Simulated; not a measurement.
The reference is MoSe2 in the 2H-MoS2 type structure (space group P6_3/mmc, No. 194; a = 3.2277 Å, c = 12.3457 Å; layered, stacked along the Cartesian z axis).

Perturbation: S takes the place of Se on all its sites, then cell and atoms are relaxed.

Levels (PAW, earlier PAW set): PBEsol-D3(BJ) (420 eV, without spin-orbit coupling); r2SCAN (500 eV, scalar-relativistic without spin-orbit coupling); HSE06 (420 eV, spin-orbit coupling left out); PBEsol+SOC (420 eV, noncollinear with spin-orbit coupling).

One geometry of the resulting MoS2 (a = 3.109 Å, c = 11.709 Å), relaxed with PBEsol-D3(BJ), under each level:

The valence-band top lists the three highest levels at Γ (Kramers pairs under SOC), from the VBM.

```csv
level,band gap,lowest conduction level above the VBM at special points,valence-band top at Γ,hole mass
PBEsol-D3(BJ),0.52 eV,K 1.04 eV; H 1.05 eV; M 1.60 eV; L 1.63 eV,"0.00, -0.96, -1.60 eV","1.1 mₑ along c, 0.50 mₑ across (at Γ)"
r2SCAN,[?],[?],–,–
HSE06,1.09 eV,K 1.53 eV; H 1.53 eV; M 2.24 eV; Γ 2.75 eV,–,–
PBEsol+SOC,0.52 eV,K 1.03 eV; H 1.04 eV; M 1.59 eV; L 1.62 eV,"0.00, -0.97, -1.60 eV","1.1 mₑ along c, 0.50 mₑ across (at Γ)"
```

### Question
Give the withheld r2SCAN results.

### Answer

- r2SCAN, band gap: 0.68 eV
- r2SCAN, lowest conduction level above the VBM at special points: K 1.13 eV; H 1.13 eV; M 1.71 eV; L 1.74 eV

Single points use the geometry relaxed with PBEsol-D3(BJ). HSE06 was sampled on its mesh, a few special points and the semilocal edge points, so its gap is an upper bound. Differences between runs with and without spin-orbit coupling are approximate. Effective masses come from finite differences of ±0.01 Å⁻¹. No phonon test of stability was made.
